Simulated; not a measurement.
For Hg (R-3m, No. 166), rVV10 (PAW) gives:

- lattice constant a: 4.154 Å
- c axis length: 5.819 Å
- cohesive energy: 0.62 eV/atom

Task: What does r²SCAN (plane waves, PAW) give for the same quantities?

Result: 
- lattice constant a: 3.945 Å (drops by 5.0 %)
- lattice parameter c: 6.000 Å (rises by 3.1 %)
- cohesive energy: 0.46 eV/atom (decreases by 0.16 eV/atom)

Changes are worked out from the printed values.

Unless a cell is named, each level is at its own relaxed cell (rVV10 28.98, r²SCAN 26.95 Å³/atom).

Levels without +SOC leave out spin–orbit coupling, which shifts energies and cells of such heavy elements.

Caveats: the relaxation could not lower the start's symmetry, so the cell can be a saddle point above a distorted one (rVV10, r²SCAN). The program's density-functional and Hartree–Fock values are scalar-relativistic unless marked +SOC, with PAW data made under PBE.
